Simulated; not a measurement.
This concerns the surface energy of the Ru(0001) slab, the mean of its two faces. Reaction: 24 Ru (hcp) → cell A.

A: a slab of Ru (hcp, P6₃/mmc) cut along (0001), 24 atoms, hexagonal cell of 2.72 Å (6.4 Å²), symmetry P-3m1 within 0.02 Å, 49.2 Å thick under 16 Å of vacuum, in-plane vectors held at the crystal's; planes from bottom to top: Ru × 24; all atoms within 0.5 Å of the crystal's sites, in a cell too small to show a reconstruction; spin state with PBE: run without spin.

Setting: static, neutral cells (PAW) whose structures rest at the PBE level. The program runs with its PAW set soft_1. Other levels take these structures. The lattices are those relaxed with PBE, so at other levels the solids can be strained, which adds to the spread. Larger cells are relaxed from a start prepared with the learned potential CHGNet till forces fall under 0.03 eV/Å, which some starts already meet. A dispersion term (D3(BJ), or D4 for r2SCAN) was computed beside these levels and is taken off wherever the name lacks it. Space groups of crystals are read within 0.01 Å.

Measured surface energy, not of this face alone: 3.04 J/m² (estimated from liquid surface tension; average face; as tabulated in arXiv:1906.07467). It is no value for one ideal face, so it sets the scale and ranks no level.

Q: What do the levels (PBE, LDA, PBEsol, RPBE, r2SCAN) give beside the measured value?

A: 
```tsv
Functional	computed (J/m²)	computed less measured
PBE	2.63	-0.41
LDA	3.20	0.16
PBEsol	3.03	-0.01
RPBE	2.40	-0.64
r2SCAN	2.84	-0.20
```

The levels shown span 0.80 J/m², from RPBE (2.40) to LDA (3.20).
